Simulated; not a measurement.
**Cu-slab (√3×√3) on hBN (√3×√3), started at antiparallel, no shift (the planes next to the gap being B/N below and Cu above; layers strained to one cell); relaxed from a spacing of 2.1 Å with the lateral registry held by symmetry, so it need not be a minimum against sliding, and another start can end elsewhere**

Level of theory: PBE+D3(BJ) (plane waves to 420 eV, PAW). Scalar-relativistic, without spin–orbit coupling. Its k-point mesh 9×9×1, Fermi–Dirac width 0.05 eV. A dipole correction is on.

The gap between facing atomic planes is 3.25 Å, the step of the vacuum level across the stack (top less bottom) comes out as +0.78 eV and the in-plane strain of Cu-slab against the same thin slab relaxed alone is +0.8 %. The interaction energy of the frozen layers comes out as -30.1 meV/Å², the interaction energy without the D3 term at this geometry comes out as +5.6 meV/Å² and the work functions of the lower and upper faces comes out as 4.08 and 4.86 eV. The electron and hole barriers of hBN, by shifting the isolated sheet's edges rigidly with the potential inside it comes out as 2.85 and 1.83 eV and the work function of the free Cu-slab face comes out as 4.88 eV. The electron barrier by the Schottky–Mott rule, from the layers frozen as in the stack is 3.77 eV.

```
CELL_PARAMETERS angstrom
      4.34540     0.00000     0.00000
     -2.17270     3.76323     0.00000
      0.00000     0.00000    27.28300
ATOMIC_POSITIONS crystal
  B  0.33333 0.33333 0.31980
  B  0.66667 0.00000 0.31980
  B  0.00000 0.66667 0.31980
  N  0.33333 0.00000 0.31948
  N  0.66667 0.66667 0.31948
  N  0.00000 0.33333 0.31948
  Cu 0.00000 0.00000 0.43884
  Cu 0.33333 0.66667 0.43884
  Cu 0.66667 0.33333 0.43884
  Cu 0.66667 0.66667 0.51491
  Cu 0.00000 0.33333 0.51491
  Cu 0.33333 0.00000 0.51491
  Cu 0.66667 0.00000 0.59053
  Cu 0.00000 0.66667 0.59053
  Cu 0.33333 0.33333 0.59053
  Cu 0.00000 0.00000 0.66682
  Cu 0.33333 0.66667 0.66682
  Cu 0.66667 0.33333 0.66682
```
